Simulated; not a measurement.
Step 1 of the relaxation of Cu vacancy + Ni on the Cu site in fcc Cu, charge 0: positions (Å) and forces (eV/Å). These are PBE, PAW (plane waves to 420 eV) values and carry that method's errors. 6×6×6 shifted k-points, no spin polarisation. The relaxation began from host sites. No random moves were made, so the site's symmetry is held.

```
31
Lattice="7.2600 0.0000 0.0000 0.0000 7.2600 0.0000 0.0000 0.0000 7.2600" Properties=species:S:1:pos:R:3:forces:R:3 pbc="T T T"
Ni     0.0000     1.8150     1.8150    0.0000   -0.0481   -0.0481
Cu     1.8150     0.0000     1.8150   -0.2137    0.0828   -0.1310
Cu     1.8150     1.8150     0.0000   -0.2137   -0.1310    0.0828
Cu     0.0000     0.0000     3.6300    0.0000    0.0762   -0.0893
Cu     0.0000     1.8150     5.4450    0.0000   -0.1270    0.1262
Cu     1.8150     0.0000     5.4450   -0.1255    0.0065    0.1241
Cu     1.8150     1.8150     3.6300   -0.1001   -0.0195   -0.0655
Cu     0.0000     3.6300     0.0000    0.0000   -0.0893    0.0762
Cu     0.0000     5.4450     1.8150    0.0000    0.1262   -0.1270
Cu     1.8150     3.6300     1.8150   -0.1001   -0.0655   -0.0195
Cu     1.8150     5.4450     0.0000   -0.1255    0.1241    0.0065
Cu     0.0000     3.6300     3.6300    0.0000   -0.1054   -0.1054
Cu     0.0000     5.4450     5.4450    0.0000    0.1056    0.1056
Cu     1.8150     3.6300     5.4450   -0.0264    0.0034    0.0289
Cu     1.8150     5.4450     3.6300   -0.0264    0.0289    0.0034
Cu     3.6300     0.0000     0.0000    0.0000    0.0017    0.0017
Cu     3.6300     1.8150     1.8150    0.0000   -0.0208   -0.0208
Cu     5.4450     0.0000     1.8150    0.2137    0.0828   -0.1310
Cu     5.4450     1.8150     0.0000    0.2137   -0.1310    0.0828
Cu     3.6300     0.0000     3.6300    0.0000    0.0042   -0.0050
Cu     3.6300     1.8150     5.4450    0.0000   -0.0207    0.0239
Cu     5.4450     0.0000     5.4450    0.1255    0.0065    0.1241
Cu     5.4450     1.8150     3.6300    0.1001   -0.0195   -0.0655
Cu     3.6300     3.6300     0.0000    0.0000   -0.0050    0.0042
Cu     3.6300     5.4450     1.8150    0.0000    0.0239   -0.0207
Cu     5.4450     3.6300     1.8150    0.1001   -0.0655   -0.0195
Cu     5.4450     5.4450     0.0000    0.1255    0.1241    0.0065
Cu     3.6300     3.6300     3.6300    0.0000   -0.0048   -0.0048
Cu     3.6300     5.4450     5.4450    0.0000    0.0238    0.0238
Cu     5.4450     3.6300     5.4450    0.0264    0.0034    0.0289
Cu     5.4450     5.4450     3.6300    0.0264    0.0289    0.0034
```

The cell's energy here lies 0.049 eV above the relaxed end, reached after 4 steps.
